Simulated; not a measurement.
Data:

```yaml
crystal:
  lattice:
    - [2.55394, 0.00000, 0.00000]
    - [-1.27697, 2.21178, 0.00000]
    - [0.00000, 0.00000, 4.22685]
  atoms:
    - { symbol: B, position: [0.66667, 0.33333, 0.99972] }
    - { symbol: B, position: [0.33333, 0.66667, 0.49972] }
    - { symbol: N, position: [0.66667, 0.33333, 0.62528] }
    - { symbol: N, position: [0.33333, 0.66667, 0.12528] }
```

Space group of this cell: P6_3mc, wurtzite. The cell is taken as given; by r2SCAN its mean pressure is -4.7 GPa.

Calculation: r2SCAN (plane waves, PAW).

The current runs along the normal of the first two printed vectors; no spin-orbit coupling. Scaled by the factor s: the length along the current (ions clamped). Meshes 18×18×8 and 18×18 across the current in all rows.

| s | mean pressure (GPa) | band gap (eV) |
|---|---|---|
| 0.97 | 7.9 | 5.83 |
| 1.00 | -4.7 | 5.75 |
| 1.03 | -14.9 | ? |

Take the slope of the band gap against ln s from the two given rows, extrapolate to s = 1.03, and say what the run there gives.

Slope = (5.83 − 5.75) / ln 0.97 = -2.63 eV, only a rough slope, since the gaps are rounded to 0.01 eV and differ by little. The line gives 5.75 + (-2.63) × ln 1.03 = 5.67 eV. The run gives 5.68 eV, which agrees with the line within the rounding of the gaps: no curvature can be read from these rows.
